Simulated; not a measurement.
The reference is CsSnBr3 in the cubic perovskite structure (space group Pm-3m, No. 221; a = 5.896 Å).

(Cell as relaxed with PBE.)

Levels (PAW, earlier PAW set): PBE (420 eV, without spin-orbit coupling); PBEsol (420 eV, scalar-relativistic without spin-orbit coupling).

Each level relaxes its own structure.

```
base                      PBE    PBEsol
-------------------  --------  --------
volume per atom      41.00 Å³  38.31 Å³
lattice parameter a   5.896 Å   5.764 Å
band gap              0.65 eV   0.22 eV
```

Perturbation: a hydrostatic pressure of 2.1 GPa.

```tsv
quantity	PBE	PBEsol
band gap	0.17 eV	…
lattice parameter a	5.724 Å	…
```

Problem. What does PBEsol give?

Solution. 
- band gap, PBEsol: zero
- lattice parameter a, PBEsol: 5.614 Å

They disagree on the band gap; PBE's lattice parameter a lies 0.110 Å above PBEsol's (2.0 %). Neither level is exact; PBEsol is the comparison here, not a measurement.

The mesh was chosen for an insulator and is coarse for the gapless case. Load acts through the strain it causes; cell and atoms are relaxed under it. No phonon test of stability was made. The final runs are not spin-polarised. Many cubic perovskites are stable only at high temperature; tilts and polar distortions were not tested. A zero or small gap of CsSnBr3 under pressure 2.1 GPa and CsSnBr3 can be the functional's error rather than a property of the material.
